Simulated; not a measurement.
P₃N₅ (C2/c, No. 15; cell taken from a computed entry) was calculated with r²SCAN (PAW).

Settings: plane-wave cutoff 560 eV, 8×8×4 k mesh (along the axes of the cell as run), Fermi–Dirac smearing 0.01 eV, scalar-relativistic PAW data made under PBE.

Cell (relaxed at this level):

```cif
data_N20P12
_chemical_formula_sum 'P12 N20'
_space_group_name_H-M_alt 'C2/c'
_space_group_IT_number 15
_space_group_name_Hall '-C 2yc'
_cell_length_a 8.13061
_cell_length_b 5.86217
_cell_length_c 9.18137
_cell_angle_alpha 90.000
_cell_angle_beta 115.732
_cell_angle_gamma 90.000
loop_
_space_group_symop_operation_xyz
  'x, y, z'
  '-x, -y, -z'
  '-x, y, -z+1/2'
  'x, -y, z+1/2'
  'x+1/2, y+1/2, z'
  '-x+1/2, -y+1/2, -z'
  '-x+1/2, y+1/2, -z+1/2'
  'x+1/2, -y+1/2, z+1/2'
loop_
_atom_site_label
_atom_site_type_symbol
_atom_site_symmetry_multiplicity
_atom_site_Wyckoff_symbol
_atom_site_fract_x
_atom_site_fract_y
_atom_site_fract_z
_atom_site_occupancy
P1 P 4 e 0.00000 0.48263 0.25000 1
P2 P 8 f 0.13396 0.20408 0.05510 1
N1 N 8 f 0.35520 0.14470 0.09992 1
N2 N 8 f 0.13138 0.36123 0.19130 1
N3 N 4 a 0.00000 0.00000 0.00000 1
```
(The calculation used a cell of 16 atoms; values per cell refer to that cell.)

Task: Estimate the band gap and Γ–Γ gap that the calculation returns.

Result: 
* **band gap**: 4.14 eV (on the SCF k mesh)
* **Γ–Γ gap**: 4.89 eV

Measured, for comparison: band gap 5.87 ± 0.2 eV (temperature not stated, not corrected to a static lattice, soft X-ray emission and absorption; as tabulated in Tolhurst et al. (2016), doi:10.1002/chem.201601149). Computed (rounded) less measured: band gap -1.73 eV.

Note: the relaxation could not lower the start's symmetry, so the cell can be a saddle point above a distorted one.

Static lattice: no zero-point or thermal effects.
